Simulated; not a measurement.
**Short convergence ladders for P (Imma, 2 atoms in the cell)**

```
CELL_PARAMETERS angstrom
     -1.69659     2.52271     1.86452
      1.69659    -2.52271     1.86452
      1.69659     2.52271    -1.86452
ATOMIC_POSITIONS crystal
  P  0.80331 0.05331 0.75000
  P  0.19669 0.94669 0.25000
```

Base method: LDA (PW92), default PAW files made with PBE (plane waves).

Base settings: basis.ecutwfc = 420 eV; kpoints.mp_grid.grid = 13 13 13; hamiltonian.xc = lda; hamiltonian.pseudopotentials = {kind: paw} (the program's default PAW files); scf.occupations.method = gaussian; scf.occupations.width = 0.1 eV.

**Zone-centre phonons against the cutoff**

In this ladder: phonons.method = dfpt.

The mesh stays at the base's, so the ladder's end is converged at best in this setting alone.

Frequencies are those of the unrelaxed cell, without the LO-TO term of polar crystals.

Only quantities that move along the ladder and can be compared are tabulated.

| basis.ecutwfc | highest zone-centre frequency (cm⁻¹) |
|---|---|
| 210 eV | 417.8 |
| 250 eV | 408.3 |
| 295 eV | 405.1 |
| 355 eV | 408.1 |
| 420 eV | 408.5 |
| 505 eV | 408.6 |
| 630 eV | 408.6 |

Coarsest basis.ecutwfc that holds the highest zone-centre frequency within 5 cm⁻¹ of the last step, with all finer ones: 250 eV; the step before is off by 9.3 cm⁻¹.

**The force threshold of a relaxation**

On P (Imma, 2 atoms in the cell): one atom moved by 0.15 angstrom.

In this ladder: relax = atoms.

The mesh stays at the base's, so the ladder's end is converged at best in this setting alone.

Only quantities that move along the ladder and can be compared are tabulated.

```tsv
relax.f_tol	free energy less the last step's (meV/atom)	largest force left (eV/Å)	relaxation steps
0.2 eV/Å	0.25	0.0947	3
0.1 eV/Å	0.25	0.0947	4
0.05 eV/Å	0.00	0.0066	4
0.03 eV/Å	0.00	0.0066	4
0.02 eV/Å	0.00	0.0066	5
0.01 eV/Å	0.00	0.0066	5
0.005 eV/Å	0.00	0.0001	5
0.001 eV/Å	0.00	0.0001	6
```

Coarsest relax.f_tol that holds the free energy within 0.05 meV/atom of the last step, with all finer ones: 0.05 eV/Å; the step before is off by 0.25 meV/atom.

Coarsest relax.f_tol that holds the largest force left within 0.02 eV/Å of the last step, with all finer ones: 0.05 eV/Å; the step before is off by 0.095 eV/Å.

Two neighbours can agree and both be off: 0.2 eV/Å and 0.1 eV/Å differ by 0.00 meV/atom in the free energy, yet lie about 0.25 meV/atom from the last step.

On the base run: the starting cell comes from a database of computed structures (which also holds hypothetical and non-ambient phases and stackings), without a prior relaxation at this level. Its lattice was rescaled by up to half a per cent.

Keys are those of the program.
